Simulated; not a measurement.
## Response to strain in KMgF3

Take KMgF$_{3}$ in the cubic perovskite structure (space group Pm-3m, No. 221) as the base.

```yaml
crystal:
  lattice:
    - [4.05412, 0.00000, 0.00000]
    - [0.00000, 4.05412, 0.00000]
    - [0.00000, 0.00000, 4.05412]
  atoms:
    - { symbol: K, position: [0.00000, 0.00000, 0.00000] }
    - { symbol: Mg, position: [0.50000, 0.50000, 0.50000] }
    - { symbol: F, position: [0.50000, 0.00000, 0.50000] }
    - { symbol: F, position: [0.00000, 0.50000, 0.50000] }
    - { symbol: F, position: [0.50000, 0.50000, 0.00000] }
```

Cartesian axes are those of the cell as printed.

Strains are applied to the cell and any free atomic positions relax.

Calculations: plane-wave PAW DFT at the PBE level (unnamed code 420 eV), spin-orbit coupling left out.

Notes on the quantities. pressure: mean of the normal stresses, compression positive.

```tsv
variant	band gap	volume per atom	pressure
base	6.96 eV	13.33 Å³	0.01 GPa
uniaxial strain ε_zz = −3.00 %	7.17 eV	12.93 Å³	2.27 GPa
uniaxial strain ε_zz = −2.40 %	7.13 eV	13.01 Å³	1.77 GPa
uniaxial strain ε_zz = −1.20 %	7.04 eV	13.17 Å³	0.84 GPa
uniaxial strain ε_zz = −0.60 %	7.00 eV	13.25 Å³	0.42 GPa
```

No phonon test of stability was made.
